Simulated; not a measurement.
**SiH3 on the (111) surface of germanium (H on every top atom; a constructed slab, bottom: 1 H on 1 bottom sites), one in a cell of 57 Å², started at the site 'bridge H-H (span 4.1 Å)'**

The numbers are results of PBE (plane waves to 420 eV, PAW), not measurements.

Model: 44-atom slab, 13.8 Å thick at the start with caps and adatoms under the adsorbate (thin: gaps and levels are the slab's own), 3x3x1 mesh, Fermi-Dirac 0.01 eV, dipole correction, 20 atoms held, the rest relaxed; no symmetry held; spin-polarised, ending with about 1.0 μB a cell, a value that depends on the mesh; orders that need a larger cell were not tried, no spin-orbit, no U, no dispersion correction. The slab shows no gap over 0.04 eV on its mesh. At the end no host atom but the H that the adsorbate took lies within bonding distance. In PBE it is, or lies within 0.03 eV of, the lowest of the starts that converged.

| Property | Value |
|---|---|
| energy of the end state, in which the adsorbate took H from the surface and left as H4Si, against SiH4(g) − ½ H2(g) | 0.68 eV |
| work function of the top face | 4.44 eV |
| change of the step from the bottom to the top vacuum level, against the clean slab | 0.088 eV |
| energy released by relaxation | 1.68 eV |
| height of the binding atom over the mean of the host atoms within 0.3 Å of the top one | 3.315 Å |
| largest move of a host atom (the H that the adsorbate took) | 1.93 Å |
| note | in the relaxation the adsorbate left its starting site by 1.4 Å |
| cost | around 6 core-hours (rough) |
